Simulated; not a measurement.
The structure below was relaxed with r2SCAN, PAW, 500 eV (without spin-orbit coupling), earlier PAW set.

Space group Pm-3m (No. 221); a = 5.4975 Å, b = 5.4975 Å, c = 5.4975 Å, α = 90.00°, β = 90.00°, γ = 90.00°

```tsv
atom	site	symmetry	x	y	z
Se	3d	4/mm.m	0.0000	0.0000	0.5000
O	1b	m-3m	0.5000	0.5000	0.5000
Cd	3c	4/mm.m	0.0000	0.5000	0.5000
Cd	1a	m-3m	0.0000	0.0000	0.0000
```

Problem. Write out a cell with all atoms.

Solution. 
```xyz
8
Lattice="5.4975 0.0000 0.0000 0.0000 5.4975 0.0000 0.0000 0.0000 5.4975" Properties=species:S:1:pos:R:3 pbc="T T T"
Se     0.0000     0.0000     2.7487
Se     2.7487     0.0000     0.0000
Se     0.0000     2.7487     0.0000
O      2.7487     2.7487     2.7487
Cd     2.7487     2.7487     0.0000
Cd     0.0000     2.7487     2.7487
Cd     2.7487     0.0000     2.7487
Cd     0.0000     0.0000     0.0000
```
This is the conventional cell.

These are small ordered cells, not random alloys; other orderings at the same x differ. Whether these cells are dynamically stable was not tested. All final runs are without spin polarisation. The cell was made from CdO by this change: x(Se) = 0.75, 8 atoms, Pm-3m.
